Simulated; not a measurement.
# Worked example: self-consistent single point of KCl (Fm-3m, 2 atoms in the cell) in the unnamed code

Method: PBEsol, PAW files made with PBE (plane waves; the unnamed code).

Input:

Unnamed-code input:
```yaml
crystal:
  lattice:
    - [0.00000000, 3.14187000, 3.14187000]
    - [3.14187000, 0.00000000, 3.14187000]
    - [3.14187000, 3.14187000, 0.00000000]
  atoms:
    - { symbol: K, position: [0.00000000, 0.00000000, 0.00000000] }
    - { symbol: Cl, position: [0.50000000, 0.50000000, 0.50000000] }
kpoints:
  mp_grid:
    grid: [5, 5, 5]
hamiltonian:
  xc: pbesol
  pseudopotentials:
    paw: { folder: ./paw }
    kind: paw
scf:
  occupations:
    method: fermi_dirac
    width: 0.01 eV
output:
  forces: true
  eigenvalues: true
  stress: true
```

Output, abridged:

```
WARN basis.ecutwfc = 420 eV, the default
WARN dft: RAYON_NUM_THREADS=1 ignored (pool sized by the plan → 1); use --threads N
Pseudopotentials: kind: paw
Pseudopotential: K, paw, valence charge 9
Pseudopotential: Cl, paw, valence charge 7
Crystal: 2 atoms, lattice volume = 62.029 Å³
Basis set: ecut = 420 eV, 1243 PW (Γ), exchange–correlation on 60×60×60 points (8 copies of the dense FFT grid, shifted against one another)
Bands: 12, of which v1, the nominal top of the filled ones, is band 8 counted from 1 (7 counted from 0)
Symmetry: 48 space group operations
Space group: Fm-3m (ITA 225), of the structure as read, at distance tolerance 4.0e-5 Å
k-points: 10 of 125
PAW frozen core: K, regenerated for the run's functional, and the local potential with it
PAW frozen core: Cl, regenerated for the run's functional, and the local potential with it
Initial density: superposition of atomic densities (chi_scale 0.1, normalization cell, long waves kept (reshape's long-wave potential 0.00 eV rms))
Initial wavefunctions: pseudopotential atomic-orbital guess
Eigensolver: davidson
Functional: x = pbesol(κ = 0.804, μ = 0.12345679012345678), c = pbesol(β = 0.046)
SCF iter   1: F=—  HF=-2581.606105 eV  |F-HF|=—  |Δ(HF+E_count)|=         —  Δρ=4.60e-2  dr2=2.11e0  ethr=3.10e-3  ⟨swp⟩=6.9  Hψ=844  notcnv=0
all-band conjugate gradients solve this SCF's bands
preconditioner: auto → none
SCF iter   2: F=—  HF=-2580.760437 eV  |F-HF|=—  |Δ(HF+E_count)|=   8.46e-1  Δρ=1.19e-2  dr2=1.34e-1  ethr=3.10e-3  ⟨swp⟩=4.2  Hψ=376  notcnv=0
SCF iter   3: F=—  HF=-2580.733965 eV  |F-HF|=—  |Δ(HF+E_count)|=   2.65e-2  Δρ=4.49e-3  dr2=1.41e-2  ethr=8.39e-4  ⟨swp⟩=2.0  Hψ=198  notcnv=0
SCF iter   4: F=—  HF=-2580.740202 eV  |F-HF|=—  |Δ(HF+E_count)|=   6.24e-3  Δρ=1.21e-3  dr2=9.28e-4  ethr=8.84e-5  ⟨swp⟩=3.9  Hψ=262  notcnv=0
SCF iter   5: F=—  HF=-2580.741316 eV  |F-HF|=—  |Δ(HF+E_count)|=   1.11e-3  Δρ=1.33e-4  dr2=1.46e-5  ethr=5.80e-6  ⟨swp⟩=3.4  Hψ=256  notcnv=0
SCF iter   6: F=—  HF=-2580.741337 eV  |F-HF|=—  |Δ(HF+E_count)|=   2.07e-5  Δρ=3.00e-5  dr2=6.29e-7  ethr=9.14e-8  ⟨swp⟩=2.0  Hψ=217  notcnv=0
SCF iter   7: F=-2580.741336 eV  HF=-2580.741336 eV  |F-HF|=3.66e-9  |Δ(HF+E_count)|=   2.24e-7  Δρ=3.59e-6  dr2=6.80e-9  ethr=6.25e-10  ⟨swp⟩=7.1  Hψ=718  notcnv=0
SCF 1 converged in 7 iterations: F = -2580.741336 eV  dr2 = 6.80e-9
SCF converged after 7 iterations
Free energy (F): -2580.741336 eV
Harris-Foulkes:  -2580.741336 eV  (|F-HF|=3.66e-9)
Internal energy: -2580.741336 eV  (E = F + TS)
E sigma→0 (E₀):  -2580.741336 eV
Fermi energy:    3.334511 eV
--- Per-component energies (eV) ---
  E_band       = -131.428399
  E_kinetic    = 407.630663
  E_local      = -827.994381  (includes V_loc(G=0)·N_el)
  E_nonlocal   = 45.186843
  E_hartree    = 278.877799
  E_xc         = -240.628023
  E_vxc        = -280.850913  (∫ρ·V_xc dr)
  E_paw        = -1403.751606  (= ΣΔE_a)
  E_vpaw       = -33.157883  (= ΣTr[D̂ρ^β])
  E_aug_tail   = 0.000105  (compensation charges beyond the density's cutoff)
  E_ewald      = -840.249053
  E_core_change = 0.186317  (= ΣΔE_core)
  E_smearing   = -0.000000  (= −TS)
  E_closure    = 0.000000  (closes the sum)
  Σ components = -2580.741336   (vs F -2580.741336, Δ=0.00e0)
--- Forces (eV/Å), atoms counted from 1 ---
  atom   1  K     -0.00000000     0.00000000    -0.00000000
  atom   2  Cl     0.00000000    -0.00000000     0.00000000
  max |Σ_I F_I| component: 8.78e-30 eV/Å
--- Stress (GPa, compression-positive) ---
       -0.335373       0.000000      -0.000000
       -0.000000      -0.335373       0.000000
        0.000000       0.000000      -0.335373
  P = ⅓ Tr σ = -0.3354 GPa (-3.354 kbar)
  The stress holds the Pulay correction. Without it, at fixed plane waves, as pw.x and ABINIT print it: P = -0.3378 GPa
--- Band table (eV; the first three rows and the last of 10) ---
  k-point 0: bands = ["-26.2217", "-11.2870", "-9.7508", "-9.7508", "-9.7508", "0.8084", "0.8084", "0.8084", "5.8497", "9.0883", "9.0883", "9.0883"]
  k-point 1: bands = ["-26.2178", "-11.3560", "-9.7541", "-9.7541", "-9.6627", "0.3687", "0.6862", "0.6862", "6.7352", "8.8690", "9.5816", "9.5816"]
  k-point 2: bands = ["-26.2114", "-11.4551", "-9.7595", "-9.7595", "-9.5321", "-0.1973", "0.5014", "0.5014", "8.0521", "9.1457", "10.8396", "10.8396"]
  k-point 9: bands = ["-26.2078", "-11.3110", "-9.8344", "-9.8252", "-9.6580", "0.1091", "0.4148", "0.4211", "8.3099", "8.9671", "10.2169", "11.0583"]
```

The run converged in 7 iterations.

The starting cell comes from a database of computed structures (which also holds hypothetical and non-ambient phases and stackings), without a prior relaxation at this level. The unnamed code's pressure includes its estimate of the finite-basis (Pulay) stress.
